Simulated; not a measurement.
Starting structure for a constructed model of the (111)B surface of zinc-blende GaP, P-terminated, 2x2 Si adatom at T4 (bottom of the slab: 3 H on 4 bottom sites).

```
CELL_PARAMETERS angstrom
      7.78845     0.00000     0.00000
     -3.89423     6.74500     0.00000
      0.00000     0.00000    30.00000
ATOMIC_POSITIONS crystal
  Ga 0.33333 0.16667 0.32702
  Ga 0.83333 0.16667 0.32702
  Ga 0.33333 0.66667 0.32702
  Ga 0.83333 0.66667 0.32702
  P  0.16667 0.33333 0.35352
  P  0.66667 0.33333 0.35352
  P  0.16667 0.83333 0.35352
  P  0.66667 0.83333 0.35352
  Ga 0.16667 0.33333 0.43301
  Ga 0.66667 0.33333 0.43301
  Ga 0.16667 0.83333 0.43301
  Ga 0.66667 0.83333 0.43301
  P  0.00000 0.00000 0.45950
  P  0.50000 0.00000 0.45950
  P  0.00000 0.50000 0.45950
  P  0.50000 0.50000 0.45950
  Ga 0.00000 0.00000 0.53899
  Ga 0.50000 0.00000 0.53899
  Ga 0.00000 0.50000 0.53899
  Ga 0.50000 0.50000 0.53899
  P  0.33333 0.16667 0.56549
  P  0.83333 0.16667 0.56549
  P  0.33333 0.66667 0.56549
  P  0.83333 0.66667 0.56549
  Ga 0.33333 0.16667 0.64498
  Ga 0.83333 0.16667 0.64498
  Ga 0.33333 0.66667 0.64498
  Ga 0.83333 0.66667 0.64498
  P  0.16667 0.33333 0.67148
  P  0.66667 0.33333 0.67148
  P  0.16667 0.83333 0.67148
  P  0.66667 0.83333 0.67148
  H  0.33333 0.16667 0.27402
  H  0.83333 0.16667 0.27402
  H  0.33333 0.66667 0.27402
  Si 0.33333 0.16667 0.72598
```

Computed with PBE (plane waves to 420 eV, PAW).

Slab: 36 atoms, 13.6 Å thick at the start with caps and adatoms (thin: gaps and levels are the slab's own); k 3x3x1, smearing 0.025 eV, dipole-corrected; 8 atoms held, the rest relaxed; start symmetry kept, larger cells not searched; spin-polarised, no spin-orbit, no U. Held atoms (counted from 1): 9, 10, 11, 12, 13, 14, 15, 16.

Q: Which atoms move most when this structure relaxes, how far, and what energy is gained?

A: the energy falls by 1.81 eV. The run ends with a moment of 1.0 μB a cell. In PBE it is, or lies within 0.01 eV a 1x1 cell of, the lowest of the 2 structures of its composition computed so far; subsurface sites and larger cells were not tried. Moves over a fifth of the largest (Å, atoms counted from 1):

| atom | Δx | Δy | Δz |
|---|---|---|---|
| Ga25 | 0.00 | 0.00 | -0.52 |
| Ga4 | -0.01 | 0.01 | 0.50 |
| P32 | 0.00 | 0.00 | 0.46 |
| Si36 | 0.00 | 0.00 | -0.40 |
| P21 | 0.00 | 0.00 | -0.38 |
| Ga28 | -0.15 | 0.08 | 0.19 |
| Ga26 | 0.00 | -0.17 | 0.19 |
| Ga27 | 0.15 | 0.08 | 0.19 |
| P29 | 0.16 | -0.09 | -0.04 |
| P30 | -0.16 | -0.09 | -0.04 |
| P31 | 0.00 | 0.18 | -0.04 |
| P24 | 0.00 | 0.00 | 0.12 |
| Ga1 | -0.05 | 0.03 | -0.09 |
| Ga2 | 0.05 | 0.03 | -0.09 |
| Ga3 | 0.00 | -0.06 | -0.09 |
| P22 | 0.00 | 0.01 | 0.11 |
| P23 | 0.00 | 0.00 | 0.11 |

Path of the relaxation:

```tsv
step	E − E_final (eV)
1	1.809
2	0.883
3	0.380
4	0.087
5	0.007
6	0.002
7	0.000
```
